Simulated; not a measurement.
What biaxial strain −0.83 %, plane normal [111], relaxed out of plane does to SrO

The reference is SrO in the rock salt structure (space group Fm-3m, No. 225; a = 5.195 Å). Axes: x, y, z lie along the cube axes.

Modification: compressive biaxial strain of 0.83 % in the plane normal to [111], as in epitaxy on a mismatched substrate; the out-of-plane cell vector and the atoms relax.

Calculations: PBE (PAW; 420 eV plane waves; spin-orbit coupling left out). Settings: 11×11×11 k-points, 0.05 eV Fermi–Dirac smearing.

```json
[
 {"quantity": "space group", "base": "Fm-3m (No. 225)", "changed": "R-3m (No. 166)", "shift": "–"},
 {"quantity": "shortest interatomic distance", "base": "2.597 Å", "changed": "2.588 Å", "shift": "-0.0099 Å"},
 {"quantity": "energy relative to the base (free energy F)", "base": "0 meV/atom", "changed": "+1.4 meV/atom", "shift": "+1.4 meV/atom"},
 {"quantity": "pressure (mean of the normal stresses, compression positive)", "base": "0.00 GPa", "changed": "1.00 GPa", "shift": "+1.00 GPa"},
 {"quantity": "band gap", "base": "3.33 eV", "changed": "3.31 eV", "shift": "-0.02 eV"},
 {"quantity": "gap character", "base": "–", "changed": "indirect, Γ → F", "shift": "–"},
 {"quantity": "smallest direct gap", "base": "3.42 eV", "changed": "3.40 eV", "shift": "-0.02 eV"},
 {"quantity": "electron mass", "base": "1.2 mₑ along k, 0.41 mₑ across (at X)", "changed": "1.2 mₑ along k, 0.40 mₑ across (at X)", "shift": "–"},
 {"quantity": "valence-band top at Γ (three highest levels, from the VBM)", "base": "0.00, 0.00, 0.00 eV", "changed": "0.00, 0.00, -0.03 eV", "shift": "–"},
 {"quantity": "valley order (the lowest conduction-band minima on the path, energy above the VBM, named in the base's zone)", "base": "X along ⟨100⟩ 3.33 eV; Γ 3.79 eV", "changed": "X along [010] 3.31 eV; Γ 3.86 eV", "shift": "–"},
 {"quantity": "out-of-plane strain", "base": "–", "changed": "+0.51 %", "shift": "–"},
 {"quantity": "ratio −ε⊥/ε∥", "base": "–", "changed": "0.61", "shift": "–"},
 {"quantity": "mean in-plane stress (compression positive)", "base": "–", "changed": "+1.5 GPa", "shift": "–"}
]
```

Masses are band curvatures over ±0.01 Å⁻¹ around the edge. Along k means along the line from Γ to the band edge. Stability against distortions was not tested. Labels are those of the standard path for the cell's own space group.
